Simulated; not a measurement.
wurtzite AlN, (0001) cell, on its own PBE lattice.

```
CELL_PARAMETERS angstrom
      3.13020     0.00000     0.00000
     -1.56510     2.71083     0.00000
      0.00000     0.00000     5.01845
ATOMIC_POSITIONS crystal
  Al 0.33333 0.66667 0.99724
  N  0.33333 0.66667 0.37876
  Al 0.66667 0.33333 0.49724
  N  0.66667 0.33333 0.87876
```

Methods: PBE (plane waves to 420 eV, PAW); r2SCAN (plane waves to 500 eV, PAW); HSE06 (plane waves to 420 eV, PAW); HSE06 with spin-orbit coupling (plane waves to 420 eV, PAW). Geometries and values that name no level are of the first. Values not marked SOC have no spin–orbit coupling; PBE gaps are too small against experiment. Its k-point mesh 12×12×6, Fermi–Dirac width 0.01 eV. HSE06 ran on meshes of its own (9×9×4, 6×6×4); its edges and gaps are taken over the mesh and over extra points off it, mostly where PBE has its edges.

All levels ran on one geometry.

```
level         mesh    gap (eV)  valence edge over the mean potential (eV)  conduction edge (eV)
---------  -------  ----------  -----------------------------------------  --------------------
PBE        12×12×6        4.03                                       3.65                  7.68
r2SCAN     12×12×6        4.67                                       3.39                  8.06
HSE06        9×9×4  (withheld)                                 (withheld)            (withheld)
HSE06+SOC    6×6×4  (withheld)                                 (withheld)            (withheld)
```

What belongs in the gaps?


- HSE06, gap (eV): 5.38
- HSE06, valence edge over the mean potential (eV): 2.73
- HSE06, conduction edge (eV): 8.11
- HSE06+SOC, gap (eV): 5.38
- HSE06+SOC, valence edge over the mean potential (eV): 2.73
- HSE06+SOC, conduction edge (eV): 8.11
